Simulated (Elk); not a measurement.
Short convergence ladders for LiI (I4mm, 2 atoms in the cell)

```yaml
crystal:
  lattice:
    - [0.00000, 3.02505, 3.02505]
    - [3.02505, 0.00000, 3.02505]
    - [3.02505, 3.02505, 0.00000]
  atoms:
    - { symbol: Li, position: [0.00826, 0.00826, 0.99174] }
    - { symbol: I, position: [0.50000, 0.50000, 0.50000] }
```

Base method: PBE, all-electron FP-LAPW, Elk's shipped species files, APW+lo basis with extra local orbitals run with Elk 10.2.4.

Base settings: xctype = 20; rgkmax = 7.5; stype = 3; swidth = 0.00183747 Ha; ngridk = 3 3 3; gmaxvr = 14 1/bohr; nxlo = 2; lorbcnd = true; lmaxi = 3.

**The density cutoff**

The second cell is the first with its lattice scaled by 0.98.

The mesh stays at the base's, so the ladder's end is converged at best in this setting alone.

Only quantities that move along the ladder and can be compared are tabulated; the gap is left out on so coarse a mesh.

| gmaxvr | free energy less the last step's (meV/atom) | energy of the compressed cell less the first (meV/atom) |
|---|---|---|
| 6.8 1/bohr | -6.25 | 20.42 |
| 7.6 1/bohr | -2.58 | 18.58 |
| 8.4 1/bohr | -0.76 | 18.33 |
| 9.6 1/bohr | -0.45 | 18.51 |
| 10.8 1/bohr | -0.36 | 18.71 |
| 11.8 1/bohr | -0.19 | 18.87 |
| 13.6 1/bohr | 0.01 | 19.07 |
| 14 1/bohr | 0.00 | 19.07 |

Coarsest gmaxvr that holds the energy of the compressed cell less the first within 1 meV/atom of the last step, with all finer ones: 7.6 1/bohr; the step before is off by 1.3 meV/atom.

Coarsest gmaxvr that holds the free energy within 0.5 meV/atom of the last step, with all finer ones: 9.6 1/bohr; the step before is off by 0.76 meV/atom.

The energy difference between the two cells stays within 1 meV/atom of the last step's from 7.6 1/bohr on, the total only from 8.4 1/bohr on. Much of the error cancels between the cells at the two coarsest steps only; from 8.4 1/bohr on the difference is off by about as much as the total.

**The setting gmaxvr**

The mesh stays at the base's, so the ladder's end is converged at best in this setting alone.

Only quantities that move along the ladder and can be compared are tabulated; the gap is left out on so coarse a mesh.

```csv
gmaxvr,free energy less the last step's (meV/atom)
8 1/bohr,-3.10
10 1/bohr,-1.48
12 1/bohr,-1.34
14 1/bohr,-1.15
16 1/bohr,-0.97
20 1/bohr,-0.44
24 1/bohr,0.00
```

State of the free energy at the end of the ladder: still drifting one way, by 0.97 meV/atom over the last two steps, so the last step is no safe reference. At 14 1/bohr, where the first ladder ends, the free energy is still 1.15 meV/atom below this last step, so the first ladder's thresholds hold only against its own end.

On the base run: the starting cell has typed, rounded lattice constants, without a prior relaxation at this level. Its lattice was rescaled by up to half a per cent. One atom was moved a little off its site on purpose. Values depend on the basis (sphere radii, cutoffs, local orbitals), which need not be converged.

Left out of this page: 2 runs of the series outside the window shown, repeating another row's setting, or not comparable.
